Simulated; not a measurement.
C (diamond, strained to R-3m), PBE, rigid bands: Condition of this run: biaxial stress in (111) of -44 GPa (compression positive) (the target of the relaxation). band gap 3.91 eV, N_c = 7.02e19 cm⁻³ and N_v = 3.65e19 cm⁻³ at 300 K, conductivity masses of 0.425 mₑ (electrons) and 0.477 mₑ (holes). Take k_BT = 0.02585 eV.

### Question
What thermal injection velocity √(2k_BT/πm) limits a ballistic channel?

### Answer
8.25e6 cm/s for electrons and 7.79e6 cm/s for holes, a ratio of √(m_h/m_e) = 1.06, for dilute carriers.

### Question
Find the intrinsic carrier density and the intrinsic Fermi level.

### Answer
n_i = √(N_c N_v) exp(−E_g/2k_BT) = 5.06e19 × exp(−75.62) = 7.3e-14 cm⁻³. The level lies (k_BT/2) ln(N_v/N_c) = -8 meV from mid-gap (positive towards the conduction band). Each 0.1 eV added to the gap lowers n_i by a factor of 6.9.

### Question
A film of it is 3 nm thick. Estimate the confinement energies in an infinite well.

### Answer
ħ²π²/(2m t²) = 0.376 eV·nm²/(m/mₑ × t²) gives 98.3 meV for electrons and 87.6 meV for holes, so the gap would widen to about 4.10 eV. Finite barriers and nonparabolic bands lower this, and with several valleys or bands the heaviest mass along the normal sets the lowest level, not this average.

Rigid, parabolic bands with the computed gap; masses take one relaxation time for all states. Spin-orbit coupling is left out. Geometry: cell and atoms relaxed with PBEsol.
